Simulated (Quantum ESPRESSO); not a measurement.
Variants of one calculation on Mg7Sc (P1, 8 atoms in the cell)

```
CELL_PARAMETERS angstrom
      0.00000     4.50767     4.50767
      4.50767     0.00000     4.50767
      4.50767     4.50767     0.00000
ATOMIC_POSITIONS crystal
  Mg 0.49876 0.49639 0.50329
  Mg 0.00414 0.00397 0.49315
  Mg 0.49965 0.50399 0.99704
  Mg 0.49642 0.99797 0.00027
  Mg 0.00106 0.49694 0.50131
  Mg 0.00657 0.49529 0.99223
  Mg 0.49672 0.00353 0.51095
  Sc 0.99670 0.00194 0.00175
```

Base run A: PBEsol, PseudoDojo standard norm-conserving (PBESOL) pseudopotentials (Quantum ESPRESSO), self-consistent single point.

Its settings: ecutwfc = 85 Ry; occupations = smearing; smearing = gaussian; degauss = 0.0099958 Ry; potentials = {Mg: Mg.upf, Sc: Sc.upf}; K_POINTS = automatic 3 3 3 1 1 1; conv_thr = 1e-11 Ry; mixing_beta = 0.4.

The starting cell comes from a database of computed structures (which also holds hypothetical and non-ambient phases and stackings), without a prior relaxation at this level. Its atoms were displaced at random from the sites of space group no. 225.

ΔF is the free energy per atom less that of run A. 

Run A gave: pressure (GPa) -0.04; largest force (eV/Å) 0.244; k-points 56.

Runs:
- B: nosym: default → true
- C: nbnd: default → 45
- D: conv_thr: 1e-11 Ry → 7.3e-12 Ry

Q: What does run B change against A?

A: The free energy hardly moves (within 1 meV/atom), the pressure stays at -0.04 GPa and the largest force goes from 0.244 to 0.254 eV/Å. The displaced crystal has no symmetry to lose. The change comes from the k-points: by default the shifted mesh is completed with the lattice's symmetry (56 points), while nosym keeps only the bare mesh (14 points), which is too coarse to give the same forces.

| run | ΔF (meV/atom) | pressure (GPa) | largest force (eV/Å) | k-points |
|---|---|---|---|---|
| A | 0.00 | -0.04 | 0.244 | 56 |
| B | 0.18 | -0.04 | 0.254 | 14 |
| C | 0.00 | -0.04 | 0.244 | 56 |
| D | 0.00 | -0.04 | 0.244 | 56 |
